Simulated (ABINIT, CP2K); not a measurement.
An ABINIT input for a self-consistent single point of BaS2 (P1, 6 atoms in the cell) (DFT, PBEsol, plane waves, norm-conserving pseudopotentials (PseudoDojo nc-sr-04 PBEsol standard)):

```
# BaS2, PseudoDojo nc-sr-04 PBEsol standard
pp_dirpath "./"
pseudos "Ba.upf, S.upf"
acell 3*1.0 Angstrom
rprim
         4.6856750000   -2.4036800000    0.0000000000
         4.6856750000    2.4036800000    0.0000000000
        -4.2692100000    0.0000000000    8.0412990000
natom 6
ntypat 2
znucl 56 16
typat 1 1 2 2 2 2
xred
         0.1475380000    0.8373940000    0.2490430000
         0.8501130000    0.1502240000    0.7515670000
         0.4916150000    0.1830500000    0.9787120000
         0.5019750000    0.8175660000    0.0118380000
         0.8172470000    0.5237060000    0.5206040000
         0.1915130000    0.4880620000    0.4882370000
ecut 56 Ry
ixc -116133
occopt 3
tsmear 0.00036749
nband 29
kptopt 1
ngkpt 4 4 2
nshiftk 1
shiftk 0 0 0
nstep 80
toldfe 1.0e-09
prtwf 0
prtden 0
prtvol 1
enunit 2
```

Give the CP2K input for the same structure, mesh, smearing and functional.

One input that does it (others would too):

```
&GLOBAL
  PROJECT calc
  RUN_TYPE ENERGY_FORCE
  PRINT_LEVEL LOW
&END GLOBAL
&FORCE_EVAL
  METHOD Quickstep
  STRESS_TENSOR ANALYTICAL
  &DFT
    BASIS_SET_FILE_NAME BASIS_MOLOPT_UZH
    POTENTIAL_FILE_NAME POTENTIAL_UZH
    &QS
      METHOD GPW
      EPS_DEFAULT 1E-10
    &END QS
    &MGRID
      CUTOFF 500
      REL_CUTOFF 40
      NGRIDS 5
    &END MGRID
    &SCF
      SCF_GUESS ATOMIC
      EPS_SCF 1E-7
      MAX_SCF 100
      ADDED_MOS 8
      &DIAGONALIZATION
        ALGORITHM STANDARD
      &END DIAGONALIZATION
      &MIXING
        METHOD BROYDEN_MIXING
        ALPHA 0.3
        NBUFFER 8
        BETA 1
      &END MIXING
      &SMEAR ON
        METHOD FERMI_DIRAC
        ELECTRONIC_TEMPERATURE [K] 116.05
      &END SMEAR
    &END SCF
    &KPOINTS
      SCHEME MONKHORST-PACK 4 4 2
      GAMMA_CENTERED T
    &END KPOINTS
    &XC
      &XC_FUNCTIONAL
        &PBE
          PARAMETRIZATION PBESOL
        &END PBE
      &END XC_FUNCTIONAL
    &END XC
    &PRINT
      &MO
        EIGENVALUES T
        OCCUPATION_NUMBERS T
        NDIGITS 8
        FILENAME mo
        &EACH
          QS_SCF 0
        &END EACH
        ADD_LAST NUMERIC
      &END MO
      &MULLIKEN OFF
      &END MULLIKEN
    &END PRINT
  &END DFT
  &SUBSYS
    &CELL
      A 5.26623500 0.00000000 0.00000000
      B 3.07200000 4.27738800 0.00000000
      C -3.79856400 -1.94860600 8.04129900
      PERIODIC XYZ
    &END CELL
    &COORD
      SCALED
      Ba       0.14753800     0.83739400     0.24904300
      Ba       0.85011300     0.15022400     0.75156700
      S        0.49161500     0.18305000     0.97871200
      S        0.50197500     0.81756600     0.01183800
      S        0.81724700     0.52370600     0.52060400
      S        0.19151300     0.48806200     0.48823700
    &END COORD
    &KIND Ba
      BASIS_SET DZVP-MOLOPT-PBE-GTH-q10
      POTENTIAL GTH-PBE-q10
    &END KIND
    &KIND S
      BASIS_SET DZVP-MOLOPT-PBE-GTH-q6
      POTENTIAL GTH-PBE-q6
    &END KIND
  &END SUBSYS
  &PRINT
    &FORCES ON
    &END FORCES
    &STRESS_TENSOR ON
    &END STRESS_TENSOR
  &END PRINT
&END FORCE_EVAL
```

Basis settings and potentials, where a program has them, do not carry over. This input uses DFT PBEsol, GPW, DZVP-MOLOPT-PBE-GTH basis, GTH-PBE potentials (POTENTIAL_UZH).

The starting cell comes from a database of computed structures (which also holds hypothetical and non-ambient phases and stackings), without a prior relaxation at this level. Its atoms were displaced at random from the sites of space group no. 15.
